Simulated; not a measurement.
hcp Be, cell Be96, at 600 K and a fixed volume of 7.90 Å³/atom (total pressure 3.8 GPa in the classical run, on this k-sampling). These are PBE (plane waves, PAW) values and carry that method's errors. k-points: one point, (1/4, 1/4, 1/4). The nuclei were sampled twice by Langevin dynamics: as classical particles (2.7 ps), and as quantum particles by path-integral MD with a ring of 5 beads (1.3 ps). The classical run's thermal shifts were scaled from its mean of 603 K to the target. k_BT = 51.7 meV.

Question: Are classical nuclei good enough here for the energy, the pressure and the atoms' spread?

Answer: The quantum kinetic energy is 1.13 times 3k_BT/2; the total energy differs by +19 ± 1 meV/atom and the pressure by +0.47 ± 0.03 GPa. U_iso of Be goes from 0.0074 Å² to 0.0079 Å². Classical nuclei err noticeably.
